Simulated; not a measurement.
**Step by step: surface energy of the Bi(0001) slab, the mean of its two faces**

Subject: the surface energy of the Bi(0001) slab, the mean of its two faces. Reaction: 12 Bi (R-3m) → cell A.

A: a slab of Bi (R-3m) cut along (0001), 12 atoms, hexagonal cell of 4.58 Å (18.2 Å²), symmetry P-3m1, 22.1 Å thick under 16 Å of vacuum, in-plane vectors held at the crystal's; planes from bottom to top: Bi × 12, in six bilayers, with longer and weaker bonds between them than within them; all atoms within 0.5 Å of the crystal's sites, so no reconstruction; spin state with PBE: run without spin.

Setting: static, neutral cells (PAW) whose structures rest at the PBE level. The program runs with its default PAW set. Other levels take these structures. The lattices are those relaxed with PBE, so at other levels the solids can be strained, which adds to the spread. A dispersion term (D3(BJ), or D4 for r2SCAN) was computed beside these levels and is taken off wherever the name lacks it. The runs are scalar-relativistic, without spin-orbit coupling.

Total energies of the cells in eV, at zero smearing width. They compare only within one column; the weights balance every element.

| cell | atoms | weight | PBE | RPBE |
|---|---|---|---|---|
| A: Bi(0001) slab | 12 | +1 | -148758.22916 | -148945.31029 |
| Bi (R-3m) | 2 | −6 | -24793.10147 | -24824.23818 |

PBE: (-148758.22916) − 6 × (-24793.10147) = 0.3797 eV; dividing by 2 × 18.167 Å² and converting at 16.022 J/m² per eV/Å² gives 0.17 J/m².

RPBE: (-148945.31029) − 6 × (-24824.23818) = 0.1188 eV; dividing by 2 × 18.167 Å² and converting at 16.022 J/m² per eV/Å² gives 0.05 J/m².
